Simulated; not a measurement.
For Hg (R-3m, No. 166), PBE (plane waves, PAW) gives:

- equilibrium lattice constant a: 4.183 Å
- lattice parameter c: 5.863 Å
- cohesive energy: 0.17 eV/atom

What does PBE0 (plane waves, PAW) give for the same quantities?


- lattice constant a: 3.662 Å (decreases by 12 %)
- lattice parameter c: 6.823 Å (goes up by 16 %)
- cohesive energy: 0.18 eV/atom (hardly moves)

Changes are worked out from the printed values.

Unless a cell is named, each level is at its own relaxed cell (PBE 29.62, PBE0 26.42 Å³/atom).

Levels without +SOC leave out spin–orbit coupling, which shifts energies and cells of such heavy elements.

Caveats: the relaxation could not lower the start's symmetry, so the cell can be a saddle point above a distorted one (PBE, PBE0). The program's density-functional and Hartree–Fock values are scalar-relativistic unless marked +SOC, with PAW data made under PBE.
